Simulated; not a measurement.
**Response to strain in HfN**

Take HfN in the rock salt structure (space group Fm-3m, No. 225; relaxed with 0.1 eV smearing) as the base.

Space group Fm-3m (No. 225); a = b = c = 4.502 Å, α = β = γ = 90.00°

```tsv
atom	site	symmetry	x	y	z
Hf	4a	m-3m	0.0000	0.0000	0.0000
N	4b	m-3m	0.5000	0.5000	0.5000
```
(The calculation used a cell of 2 atoms; values per cell refer to that cell.)

Strains are applied to the cell and any free atomic positions relax.

Computed with PBEsol, PAW, 420 eV (spin-orbit coupling left out).

Candidates:
(a) isotropic strain +2.50 %
(b) isotropic strain +1.00 %
(c) isotropic strain +1.50 %
(d) isotropic strain +2.00 %
(e) isotropic strain +3.00 %

Notes on the quantities. energy relative to the base: free energy F.

Task: Order them by energy relative to the base, highest first.

Result: (e) isotropic strain +3.00 % (+74 meV/atom), (a) isotropic strain +2.50 % (+52 meV/atom), (d) isotropic strain +2.00 % (+34 meV/atom), (c) isotropic strain +1.50 % (+19 meV/atom), (b) isotropic strain +1.00 % (+8.8 meV/atom)

Stability against distortions was not tested. All final runs are without spin polarisation. An odd electron count without spin: HfN.
